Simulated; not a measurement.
WS2, element substitutions

The reference is WS2 in the 2H-MoS2 type structure (space group P6_3/mmc, No. 194; layered, stacked along the Cartesian z axis).

```yaml
crystal:
  lattice:
    - [3.11481, 0.00000, 0.00000]
    - [-1.55740, 2.69750, 0.00000]
    - [0.00000, 0.00000, 11.77307]
  atoms:
    - { symbol: W, position: [0.33333, 0.66667, 0.25000] }
    - { symbol: W, position: [0.66667, 0.33333, 0.75000] }
    - { symbol: S, position: [0.33333, 0.66667, 0.61646] }
    - { symbol: S, position: [0.66667, 0.33333, 0.11646] }
    - { symbol: S, position: [0.66667, 0.33333, 0.38354] }
    - { symbol: S, position: [0.33333, 0.66667, 0.88354] }
```

Each row replaces one element on all its sites; cell and atoms are relaxed.

Level of theory: PBEsol-D3(BJ), spin-orbit coupling left out.

Q: Only one of these keeps a band gap. Which?
(A) S → Cl
(B) W → Re
(C) W → Mo

A: C, W → Mo. Computed: W → Mo: 0.52 eV; W → Re: zero; S → Cl: zero

With W present, leaving out spin-orbit coupling can change the band edges. Stability against distortions was not tested. As relaxed here, ReS2 and WCl2 are hypothetical phases, not in the database extracts checked. No Hubbard U is applied, and correlation can decide whether such a compound is a metal. All final runs are without spin polarisation. ReS2 and WCl2 have a high density of states at the Fermi level and may be magnetic at this level.
